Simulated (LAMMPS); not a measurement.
Pressure dependence of liquid SiO2 at 3120 K, from molten quartz.

Model: classical MD, pair style vashishta, file SiO.1990.vashishta (LAMMPS).

```
P (GPa)   state                volume  coordination number of O by Si
-------  ------  --------------------  ------------------------------
0        liquid  14.29 ± 0.07 Å³/atom        1.97 (counted to 2.46 Å)
2        liquid  13.29 ± 0.06 Å³/atom        1.97 (counted to 2.38 Å)
5        liquid  12.56 ± 0.02 Å³/atom        1.98 (counted to 2.38 Å)
```

Caution (rows 0; 2): enthalpy drifts during the constant-pressure average: a transition or slow ageing. The volumes at 0 and 2 GPa may therefore not have settled, and their differences are too uncertain for a bulk modulus.

Caution: a run this short can hold a crystal over, or a liquid under, the potential's own melting point, which these runs don't give.

States go by the mean squared displacement: a species diffuses where it passes 1.5 Å², still rises and gives D over 1e-6 cm²/s; a crystal has left its structure where atoms lie 0.35 Å off their sites on average or a cubic box changes its shape by 3 %, or the axial ratios of another lie 8 % off the starting cell's, which the potential's own relaxation can also do.

Errors shown are sampling errors alone.
